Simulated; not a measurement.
Starting structure for a constructed model of the (000-1) surface of 4H silicon carbide, C-terminated, (√3x√3)R30° Au adatom at T4 (bottom of the slab: 3 H on 3 bottom sites).

```xyz
28
Lattice="4.6411 2.6796 0.0000 -4.6411 2.6796 0.0000 0.0000 0.0000 28.0000" Properties=species:S:1:pos:R:3 pbc="T T T"
Si    -1.5470     0.8932     9.6562
Si     1.5470     0.8932     9.6562
Si     0.0000     3.5727     9.6562
C      0.0000     0.0000    10.2904
C     -1.5470     2.6796    10.2904
C      1.5470     2.6796    10.2904
Si     0.0000     0.0000    12.1891
Si    -1.5470     2.6796    12.1891
Si     1.5470     2.6796    12.1891
C     -3.0941     1.7864    12.8162
C      0.0000     1.7864    12.8162
C      3.0941     1.7864    12.8162
Si    -3.0941     1.7864    14.7209
Si     0.0000     1.7864    14.7209
Si     3.0941     1.7864    14.7209
C      0.0000     0.0000    15.3550
C     -1.5470     2.6796    15.3550
C      1.5470     2.6796    15.3550
Si     0.0000     0.0000    17.2538
Si    -1.5470     2.6796    17.2538
Si     1.5470     2.6796    17.2538
C     -1.5470     0.8932    17.8809
C      1.5470     0.8932    17.8809
C      0.0000     3.5727    17.8809
H     -1.5470     0.8932     8.1762
H      1.5470     0.8932     8.1762
H      0.0000     3.5727     8.1762
Au     0.0000     0.0000    19.8238
```

These are PBE (plane waves to 420 eV, PAW) values and carry that method's errors.

Model: 28-atom slab, 11.6 Å thick at the start with caps and adatoms (thin: gaps and levels are the slab's own), 6x6x1 mesh, Fermi-Dirac 0.025 eV, dipole correction, 6 atoms held, the rest relaxed; start symmetry kept, larger cells not searched; no spin (no spin-polarised run to compare, though such a face may carry moments), no spin-orbit, no U. Held atoms (counted from 1): 1, 2, 3, 4, 5, 6.

Task: Which atoms move most when this structure relaxes, how far, and what energy is gained?

Result: the energy falls by 0.77 eV. In PBE it lies 0.02 eV a 1x1 cell over the lowest computed structure of the same composition ((√3x√3)R30° Au adatom at H3). Moves over a fifth of the largest (Å, atoms counted from 1):

| atom | Δx | Δy | Δz |
|---|---|---|---|
| Au28 | 0.00 | 0.00 | -0.30 |
| Si19 | 0.00 | 0.00 | -0.18 |
| Si20 | 0.00 | 0.00 | 0.14 |
| Si21 | 0.00 | 0.00 | 0.14 |
| C16 | 0.00 | 0.00 | -0.12 |
| C22 | 0.06 | -0.03 | -0.07 |
| C23 | -0.06 | -0.03 | -0.07 |
| C24 | 0.00 | 0.07 | -0.07 |

Path of the relaxation:

```
step  E − E_final (eV)
----  ----------------
1                0.772
2                0.148
3                0.012
4                0.001
5                0.000
6                0.000
```
